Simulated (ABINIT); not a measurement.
Worked example: self-consistent single point of a (001) slab of Hf (cut from a parent of space group no. 194; 4 atoms in the cell) in ABINIT.

Method of the run: LDA (PW92), norm-conserving pseudopotentials (PseudoDojo nc-sr-04 LDA standard) (plane waves; ABINIT 10.0.3).

```
CELL_PARAMETERS angstrom
      3.24250     0.00000     0.00000
     -1.62125     2.80809     0.00000
      0.00000     0.00000    19.56760
ATOMIC_POSITIONS crystal
  Hf 0.33333 0.66667 0.30663
  Hf 0.66667 0.33333 0.43554
  Hf 0.33333 0.66667 0.56446
  Hf 0.66667 0.33333 0.69337
```

Reference input (self-consistent single point, DFT, PBE, plane waves, norm-conserving pseudopotentials (PseudoDojo nc-sr-05 PBE standard)): pseudos = [Hf.upf]; ecut = 789 eV; ixc = 11; occopt = 7; tsmear = 0.00183747 Ha; ngkpt = 9 9 1; nshiftk = 1; shiftk = 0 0 0; potentials = PseudoDojo nc-sr-05 PBE standard; nband = 31; kptopt = 1; nstep = 100. This run's input differs from it in these lines:

```diff
@@ -1,2 +1,2 @@
-# Hf, PseudoDojo nc-sr-05 PBE standard
+# Hf, PseudoDojo nc-sr-04 LDA standard
 pp_dirpath "./"
@@ -18,3 +18,3 @@
 ecut 789 eV
-ixc 11
+ixc 7
 occopt 7
```

Its files differ too (potentials: PseudoDojo nc-sr-05 PBE standard → PseudoDojo nc-sr-04 LDA standard).

Log, with long lists cut:

```
--- !BeginCycle
solver: {iscf: 7, nstep: 100, nline: 4, wfoptalg: 0, }
tolerances: {toldfe: 1.00E-09, }
...

     iter   Etot(hartree)      deltaE(h)  residm     vres2
 ETOT  1  -224.49220335359    -2.245E+02 8.678E-02 8.312E+04
 ETOT  2  -212.86037552803     1.163E+01 8.146E-03 8.357E+05
 ETOT  3  -225.55158629813    -1.269E+01 2.700E-02 6.492E+03
 ETOT  4  -225.64273539445    -9.115E-02 6.428E-03 3.663E+03
 ETOT  5  -225.68271253247    -3.998E-02 2.205E-03 2.477E+02
   [... 6 lines left out ...]
 ETOT 12  -225.68560773989    -2.789E-07 2.491E-04 5.859E-03
 ETOT 13  -225.68560780326    -6.337E-08 1.948E-04 5.826E-05
 ETOT 14  -225.68560780409    -8.253E-10 2.144E-04 4.804E-07
 ETOT 15  -225.68560780413    -3.868E-11 1.167E-04 1.301E-06
 At SCF step   15, etot is converged :
  for the second time, diff in etot=  3.868E-11 < toldfe=  1.000E-09

 Cartesian components of stress tensor (hartree/bohr^3)
  sigma(1 1)=  2.58586879E-04  sigma(3 2)=  0.00000000E+00
  sigma(2 2)=  2.58586879E-04  sigma(3 1)=  0.00000000E+00
  sigma(3 3)=  2.20666390E-04  sigma(2 1)=  2.07104907E-14

 ----iterations are completed or convergence reached----

 reduced coordinates (array xred) for    4 atoms
       0.333333333333      0.666666666667      0.306629000000
       0.666666666667      0.333333333333      0.435541000000
       0.333333333333      0.666666666667      0.564459000000
       0.666666666667      0.333333333333      0.693371000000
 cartesian forces (eV/Angstrom) at end:
    1     -0.00000000000000    -0.00000000000000     1.25119413698303
   [... lines left out ...]
 Fermi (or HOMO) energy (hartree) =   0.11362   Average Vxc (hartree)=  -0.26429
   [... lines left out ...]
total_energy        : -2.25685607804125E+02
total_energy_eV     : -6.14121770563547E+03
band_energy         : -4.09473026642875E+01
...

-Cartesian components of stress tensor (GPa)         [Pressure= -7.2360E+00 GPa]
- sigma(1 1)=  7.60788735E+00  sigma(3 2)=  0.00000000E+00
- sigma(2 2)=  7.60788735E+00  sigma(3 1)=  0.00000000E+00
- sigma(3 3)=  6.49222826E+00  sigma(2 1)=  6.09323572E-10

 Calculation completed.
```

The run converged in 15 iterations. Against the reference run the largest force goes from 0.901 to 1.251 eV/Å.

The starting cell comes from a database of computed structures (which also holds hypothetical and non-ambient phases and stackings), without a prior relaxation at this level. The slab is cut from that crystal, and its faces are unrelaxed. Its lattice was rescaled in the plane by a random factor within 2.5 % of one. Forces in this geometry exceed 1 eV/Å.

Cost on one core of a shared machine: roughly 2 min.
